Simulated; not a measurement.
The starting structures come from a database of crystals and need not be the phases stable at ambient conditions.

 Where the default PAW files enter, the runs use the earlier of the program's two default sets.

The decay constant κ of evanescent states in the gap governs leakage through a thin film.

Here is the system:

```
BeI2
1.0
    5.96088     0.00000     0.00000
    0.00000     5.94415     0.00000
    2.98044     2.97207     5.62853
Be I
2 4
Direct
  0.75000   0.00000   0.00000
  0.25000   0.00000   0.00000
  0.38087   0.10652   0.23826
  0.61913   0.89348   0.76174
  0.11913   0.34478   0.76174
  0.88087   0.65522   0.23826
```

Space group of this cell: Ibam. The cell was relaxed by PBE-D3(BJ); by r2SCAN its mean pressure is 1.0 GPa.

Transport runs along the normal of the first two printed cell vectors.

The gap is the functional's own. No spin-orbit coupling. Mid-gap values are interpolated on the energy grid.

**Question.** State the band gap and the smallest decay constant κ at mid-gap according to r2SCAN run with an electronic-structure code.

**Answer.** Gap 4.24 eV on a 6×6×6 mesh; κ = 0.326 1/Å, at the zone centre.
